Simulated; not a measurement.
The starting structures come from a database of crystals and need not be the phases stable at ambient conditions.

**Evanescent states of NbCu₃Te₄ (P-43m, not sure to be the ambient phase, 8 atoms a cell, 26.6 Å³ an atom, -2 GPa at this level) along the normal of (111)**

Computed with PBEsol (plane waves, PAW).

No gap correction and no spin-orbit coupling.

Energies count from the valence-band top; κ is the least over a 6×6 mesh across the current.

```
E (eV)     κ (1/Å)  where
------  ----------  -----
0.03         0.051      Γ
0.09         0.086      Γ
0.15         0.109      Γ
0.21         0.126      Γ
0.27    (withheld)      Γ
0.33    (withheld)      Γ
0.39    (withheld)      Γ
0.45    (withheld)      Γ
0.51         0.178      Γ
0.57    (withheld)      Γ
0.63    (withheld)      Γ
0.69    (withheld)      Γ
0.75         0.201      Γ
0.81         0.178  off Γ
0.87         0.131  off Γ
0.93         0.047  off Γ
```

Question: Some entries are withheld; supply them.

Answer: 
- 0.27, κ (1/Å): 0.140
- 0.33, κ (1/Å): 0.151
- 0.39, κ (1/Å): 0.161
- 0.45, κ (1/Å): 0.170
- 0.57, κ (1/Å): 0.184
- 0.63, κ (1/Å): 0.190
- 0.69, κ (1/Å): 0.196
